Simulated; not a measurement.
# Response to strain in CsBr

Start from CsBr in the CsCl type structure (space group Pm-3m, No. 221; a = 4.389 Å). Axes: x, y, z lie along the cube axes.

Strains are applied to the cell and any free atomic positions relax; under biaxial strain the out-of-plane vector relaxes too.

Levels (PAW): PBE (420 eV, without spin-orbit coupling); PBEsol (420 eV, without spin-orbit coupling).

The base cell above is that of PBE; each level relaxes its own structures.

```tsv
case	shift of the gap caused by the change, PBE	shift of the gap caused by the change, PBEsol
biaxial strain −2.33 %, plane normal [001], relaxed out of plane	+0.08 eV	+0.02 eV
biaxial strain +2.07 %, plane normal [001], relaxed out of plane	-0.19 eV	-0.20 eV
biaxial strain +3.08 %, plane normal [001], relaxed out of plane	-0.28 eV	-0.31 eV
biaxial strain +4.18 %, plane normal [001], relaxed out of plane	-0.38 eV	-0.43 eV
biaxial strain −2.12 %, plane normal [110], relaxed out of plane	+0.05 eV	+0.05 eV
biaxial strain −1.75 %, plane normal [110], relaxed out of plane	+0.04 eV	+0.04 eV
biaxial strain +1.34 %, plane normal [110], relaxed out of plane	-0.07 eV	-0.09 eV
biaxial strain +2.95 %, plane normal [110], relaxed out of plane	-0.16 eV	-0.18 eV
isotropic strain +1.36 %	-0.14 eV	-0.15 eV
uniaxial strain ε_xx = +1.63 %	-0.08 eV	-0.08 eV
tensor shear ε_xz = −0.79 %	0.00 eV	-0.01 eV
strain tensor (xx, yy, zz, yz, xz, xy) = (−0.01, +1.70, +0.65, +0.53, +1.31, +1.30) %	-0.11 eV	-0.12 eV
```

The two levels differ by at most about 0.06 eV. They put most cases in the same order, near ties aside, but not the three compressive biaxial strains: −2.33 % in the [001] plane raises the gap most of these under PBE and least under PBEsol.

Stability against distortions was not tested.
